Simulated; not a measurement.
MgO2H2 (P-3m1, No. 164) was calculated with PBE-D3(BJ) (plane waves, PAW).

Settings: plane-wave cutoff 520 eV, 12×12×8 k mesh (along the axes of the cell as run), Fermi–Dirac smearing 0.01 eV, scalar-relativistic PAW data made under PBE.

Shape and atoms are relaxed at each volume.

Pressure at four volumes; x = ln(V/7.967 Å³). One pressure is withheld.

```csv
V (Å³/atom),x,P (GPa)
7.648,-0.0409,2.38
7.967,0.0000,0.00
8.126,0.0198,-0.92
8.286,0.0393,?
```

Task: Pass a parabola P(x) through the three rows shown, estimate the bulk modulus and its pressure derivative near zero pressure, and predict the withheld pressure.

Result: Slopes between the rows: (0.00 − (2.38))/(0.0000 − (-0.0409)) = -58.19 and (-0.92 − (0.00))/(0.0198 − (0.0000)) = -46.46 GPa. Their difference over the span 0.0607 is c = 11.73/0.0607 = 193.2 GPa, so P(x) = 2.38 + (-58.19)(x − (-0.0409)) + 193.2 (x − (-0.0409))(x − (0.0000)). At the middle row B = −dP/dx = −[-58.19 + 193.2 × 0.0409] = 50.3 GPa, and B′ = dB/dP = 2c/B = 7.7. At x = 0.0393 the parabola gives -1.68 GPa; the run gives -1.66 GPa. The Birch–Murnaghan fit to the energies at all volumes has B0 = 49.8 GPa and B′ = 8.0.

Note: the bulk modulus comes from volumes at which shape and atoms were relaxed.
